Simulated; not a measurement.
Band offsets of AgI less CdTe at a (110) junction, both in the zinc blende type (AgI held in this type, which need not be the stable form) on the lattice of CdTe, plain interfaces, from a 7/7 superlattice relaxed at PBE. Every level ran on that geometry; hybrids on coarser meshes.

Levels used, each named beside its values: PBE (plane waves to 420 eV, PAW); HSE06 (plane waves to 420 eV, PAW). Geometries and values that name no level are of the first. Spin–orbit coupling is left out; with elements this heavy it can move edges by tenths of an eV. Its k-point mesh 5×4×1, Fermi–Dirac width 0.01 eV. HSE06 ran on meshes of its own (4×3×4, 4×3×1); its edges and gaps are taken over the mesh and over extra points off it, mostly where PBE has its edges.

```tsv
level	valence offset (eV)	conduction offset (eV)	alignment
PBE	-0.12	+0.63	type I
HSE06 edges, PBE line-up	…	…	…
HSE06	…	…	–
```

### Question
Some entries are withheld; supply them.

### Answer

- HSE06 edges, PBE line-up, valence offset (eV): -0.40
- HSE06 edges, PBE line-up, conduction offset (eV): +0.68
- HSE06 edges, PBE line-up, alignment: type I
- HSE06, valence offset (eV): -0.36
- HSE06, conduction offset (eV): +0.72

Against the last row, PBE's valence offset differs by +0.24 eV and its conduction offset by -0.09 eV (PBE less that row).
